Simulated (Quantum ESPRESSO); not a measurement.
**Variants of one calculation on BaW6O18 (P6mm, 25 atoms in the cell)**

```
Ba(WO3)6
1.0
    7.40244     0.00000     0.00000
   -3.70122     6.41070     0.00000
    0.00000     0.00000     7.62455
Ba W O
1 6 18
Cartesian
  0.00000   0.00000   4.36833
  1.85061   3.20535   5.72970
 -1.85061   3.20535   5.72970
  3.70122   0.00000   5.72970
  1.85061   3.20535   1.90553
 -1.85061   3.20535   1.90553
  3.70122   0.00000   1.90553
  1.85061   3.20535   7.61433
 -1.85061   3.20535   7.61433
  3.70122   0.00000   7.61433
  1.85061   3.20535   3.81967
 -1.85061   3.20535   3.81967
  3.70122   0.00000   3.81967
  3.70122   3.69468   1.92497
 -1.34908   5.05269   1.92497
  2.35214   1.35801   1.92497
  0.00000   2.71602   1.92497
  5.05030   1.35801   1.92497
  1.34908   5.05269   1.92497
  3.70122   3.73052   5.68814
 -1.38011   5.07061   5.68814
  2.32111   1.34009   5.68814
  0.00000   2.68019   5.68814
  5.08133   1.34009   5.68814
  1.38011   5.07061   5.68814
```

Base run A: LDA (PZ), GBRV 1.5 ultrasoft (LDA) pseudopotentials (Quantum ESPRESSO), self-consistent single point.

Its settings: ecutwfc = 40 Ry; ecutrho = 320 Ry; occupations = smearing; smearing = cold; degauss = 0.0073499 Ry; potentials = {Ba: ba_lda_v1.uspp.F.UPF, W: w_lda_v1.2.uspp.F.UPF, O: o_lda_v1.2.uspp.F.UPF}; K_POINTS = automatic 3 3 3 0 0 0; conv_thr = 1e-11 Ry.

The starting cell comes from a database of computed structures (which also holds hypothetical and non-ambient phases and stackings), without a prior relaxation at this level. Spin polarisation is off. In the base run, with a pressure of about -5 GPa the cell is away from its equilibrium volume at this level.

ΔF is the free energy per atom less that of run A. A dash stands where there is no value to compare (another energy zero or no entropy term, no result, no spin, no clean gap, or a mesh too coarse for one). Absolute energies have different zeros for different potentials, functionals, Hubbard and dispersion terms and are not compared across them.

Run A gave: pressure (GPa) -5.05; largest force (eV/Å) 0.274; k-points 6.

Runs:
- B: lattice scaled by 0.97
- C: ecutwfc: 40 Ry → 55 Ry; ecutrho: 320 Ry → 440 Ry; pseudopotentials: {Ba: ba_lda_v1.uspp.F.UPF, W: w_lda_v1.2.uspp.F.UPF, O: o_lda_v1.2.uspp.F.UPF} → {Ba: Ba.pbe-spn-kjpaw_psl.1.0.0.UPF, W: W_pbe_v1.2.uspp.F.UPF, O: O.pbe-n-kjpaw_psl.0.1.UPF}; input_dft: default → vdw-df-cx [vdW-DF-cx]
- D: degauss: 0.0073499 Ry → 0.002205 Ry; K_POINTS: automatic 3 3 3 0 0 0 → automatic 4 4 4 0 0 0
- E: nosym: default → true
- F: degauss: 0.0073499 Ry → 0.000146997 Ry
- G: smearing: cold → fd; degauss: 0.0073499 Ry → 0.0036749 Ry
- H: ecutrho: 320 Ry → 160 Ry
- I: conv_thr: 1e-11 Ry → 1e-05 Ry

Task: What does run C change against A?

Result: The pressure goes from -5.05 to 0.70 GPa and the largest force goes from 0.274 to 0.100 eV/Å.

Task: What does run D change against A?

Result: The free energy goes down by 8.3 meV/atom, the pressure goes from -5.05 to -5.19 GPa and the largest force hardly changes (0.274 to 0.267 eV/Å).

```tsv
run	ΔF (meV/atom)	pressure (GPa)	largest force (eV/Å)	k-points
A	0.00	-5.05	0.274	6
B	58.6	19.38	0.872	6
C	–	0.70	0.100	6
D	-8.3	-5.19	0.267	12
E	0.00	-5.05	0.274	14
F	0.03	-5.07	0.272	6
G	-1.55	-5.03	0.284	6
H	0.04	-5.05	0.274	6
I	0.00	-5.02	0.274	6
```
